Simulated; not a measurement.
# Na2S, response to strain

Base system: Na$_{2}$S in the anti-fluorite structure (space group Fm-3m, No. 225; a = 6.501 Å). Axes: x, y, z lie along the cube axes.

Strains are applied to the cell and any free atomic positions relax; under biaxial strain the out-of-plane vector relaxes too.

Method: PBEsol, PAW, 420 eV (scalar-relativistic without spin-orbit coupling).

Notes on the quantities. energy relative to the base: free energy F; pressure: mean of the normal stresses, compression positive.

| case | energy relative to the base | ratio −ε⊥/ε∥ | pressure | shortest interatomic distance |
|---|---|---|---|---|
| base | 0 meV/atom | – | 0.01 GPa | 2.815 Å |
| biaxial strain −2.50 %, plane normal [111], relaxed out of plane | +5.6 meV/atom | 0.69 | 1.09 GPa | 2.766 Å |
| biaxial strain −2.08 %, plane normal [111], relaxed out of plane | +3.9 meV/atom | 0.69 | 0.89 GPa | 2.774 Å |
| biaxial strain −1.67 %, plane normal [111], relaxed out of plane | +2.5 meV/atom | 0.68 | 0.71 GPa | 2.782 Å |
| biaxial strain −1.25 %, plane normal [111], relaxed out of plane | +1.4 meV/atom | 0.67 | 0.52 GPa | 2.790 Å |
| biaxial strain −0.83 %, plane normal [111], relaxed out of plane | +0.6 meV/atom | 0.67 | 0.34 GPa | 2.799 Å |
| biaxial strain −0.42 %, plane normal [111], relaxed out of plane | +0.2 meV/atom | – | 0.17 GPa | 2.807 Å |
| biaxial strain +1.25 %, plane normal [111], relaxed out of plane | +1.3 meV/atom | 0.63 | -0.47 GPa | 2.802 Å |
| biaxial strain +2.08 %, plane normal [111], relaxed out of plane | +3.5 meV/atom | 0.64 | -0.75 GPa | 2.796 Å |
| biaxial strain +2.50 %, plane normal [111], relaxed out of plane | +5.0 meV/atom | 0.64 | -0.89 GPa | 2.792 Å |

No phonon test of stability was made.
